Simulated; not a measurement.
A (8,8) MoS2 nanotube has 48 atoms in a period of 3.204 Å, a mean diameter of 14.84 Å, and lies 239 meV/atom over the flat sheet relaxed at the same level.

All values below come from PBE (plane waves to 420 eV, PAW). Mesh 1×1×10. No spin polarisation, so a magnetic state wasn't tested. One-dimensional cell, images about 11 Å apart. An idealised model, rolled from the flat sheet. Its length along the axis was relaxed, but it keeps the symmetry and the single repeat unit of its start, so it need not be a minimum against all distortions. Values not marked SOC lack spin–orbit coupling.

Which bending rigidity of the sheet does this imply in the thin-plate picture?

A plate bent to radius R stores D/(2R²) an area. The area an atom is π × 14.84 × 3.204/48 = 3.11 Å², so the stored energy is 0.239/3.11 = 0.0768 eV/Å². With R = 7.420 Å, D = 2R² × 0.0768 = 8.5 eV.
